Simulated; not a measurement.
# Pressure series in AlAs

Take AlAs in the wurtzite structure (space group P6_3mc, No. 186; a = 4.0033 Å, c = 6.5805 Å; a model cell, its experimental status unchecked) as the base.

Cell and atoms are relaxed at each pressure.

Level of theory: PBEsol, without spin-orbit coupling, earlier PAW set.

Two rows of this table had their results exchanged by mistake.

| pressure | volume per atom (Å³) | shortest distance (Å) | band gap |
|---|---|---|---|
| pressure −2 GPa | 23.52 | 2.479 | 1.62 eV |
| pressure −1 GPa | 23.16 | 2.466 | 1.63 eV |
| pressure 1.8 GPa | 22.30 | 2.435 | 1.65 eV |
| pressure 4.2 GPa | 21.67 | 2.412 | 1.63 eV |
| pressure 9 GPa | 15.57 | 2.160 | 0.52 eV |
| pressure 18 GPa | 19.20 | 2.317 | 1.52 eV |
| pressure 30 GPa | 17.81 | 2.261 | 1.29 eV |
| pressure 45 GPa | 16.54 | 2.207 | 0.94 eV |
| pressure 60 GPa | 20.64 | 2.374 | 1.59 eV |

Problem. Which two?

Solution. The rows for pressure 9 GPa and pressure 60 GPa: the volume has to fall steadily with pressure, so 20.64 Å³ belongs to pressure 9 GPa and 15.57 Å³ to pressure 60 GPa.

Load acts through the strain it causes; cell and atoms are relaxed under it. No phonon test of stability was made. No other phases were tried under pressure. This is not the structure that AlAs has at room temperature and ambient pressure.
